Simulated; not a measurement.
# Pressure series in SrZrO3

The parent structure is SrZrO$_{3}$ (space group P4mm, No. 99; a cell from a computed database, its experimental status unchecked).

```
CELL_PARAMETERS angstrom
      4.11124     0.00000     0.00000
      0.00000     4.11124     0.00000
      0.00000     0.00000     4.19202
ATOMIC_POSITIONS crystal
  Sr 0.50000 0.50000 0.55391
  Zr 0.00000 0.00000 0.00405
  O  0.00000 0.00000 0.48199
  O  0.50000 0.00000 0.95203
  O  0.00000 0.50000 0.95203
```

Cell and atoms are relaxed at each pressure.

Calculations: plane-wave PAW DFT at the PBEsol level (unnamed code 420 eV), no spin-orbit coupling.

```tsv
case	lattice parameter a	c/a ratio	smallest direct gap	gap character	electron mass
base	4.111 Å	1.020	3.64 eV	indirect, R → Γ	2.7 mₑ along c, 0.41 mₑ across (at Γ)
pressure −2 GPa	[?]	[?]	3.64 eV	indirect, R → Γ	2.8 mₑ along c, 0.42 mₑ across (at Γ)
pressure −1 GPa	4.119 Å	1.021	3.64 eV	indirect, R → Γ	2.8 mₑ along c, 0.42 mₑ across (at Γ)
pressure 0.3 GPa	4.109 Å	1.020	3.64 eV	indirect, R → Γ	2.7 mₑ along c, 0.41 mₑ across (at Γ)
pressure 0.7 GPa	4.105 Å	1.019	3.65 eV	indirect, R → Γ	2.7 mₑ along c, 0.41 mₑ across (at Γ)
pressure 3 GPa	4.088 Å	1.017	3.64 eV	indirect, A → Γ	2.6 mₑ along c, 0.41 mₑ across (at Γ)
pressure 5 GPa	4.073 Å	1.016	3.65 eV	indirect, A → Γ	2.5 mₑ along c, 0.40 mₑ across (at Γ)
pressure 7.5 GPa	4.055 Å	1.015	3.65 eV	indirect, A → Γ	2.5 mₑ along c, 0.39 mₑ across (at Γ)
```

Question: Some entries are withheld; estimate them.

Answer: 
- pressure −2 GPa, lattice parameter a: 4.128 Å
- pressure −2 GPa, c/a ratio: 1.022

Load acts through the strain it causes; cell and atoms are relaxed under it. Masses are band curvatures over ±0.01 Å⁻¹ around the edge. No phonon test of stability was made. Competing high-pressure phases were not computed.
